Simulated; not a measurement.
Base system: HfN in the rock salt structure (space group Fm-3m, No. 225; a = 4.5482 Å; relaxed with 0.1 eV smearing). Axes: x, y, z lie along the cube axes.

The values are results of PBE (PAW, no spin-orbit coupling), not measurements.

Before the change:

The shortest interatomic distance is 2.274 Å.

It is then changed as follows: the cell is stretched by 1.00 % along z with no lateral relaxation, atoms relaxed at fixed cell.

Q: Predict the new stress.

A: The stress (xx, yy, zz, yz, xz, xy; compression positive) is (-1.1, -1.1, -5.4, 0.0, 0.0, 0.0) GPa.

Q: Predict the new energy relative to the base.

A: The energy increases by 2.0 meV/atom.

Q: What does the calculation give for the shortest interatomic distance after the change?

A: The shortest interatomic distance stays 2.274 Å.

The cells carry an imposed strain or load. Stability against distortions was not tested. All final runs are without spin polarisation. An odd electron count without spin: HfN.
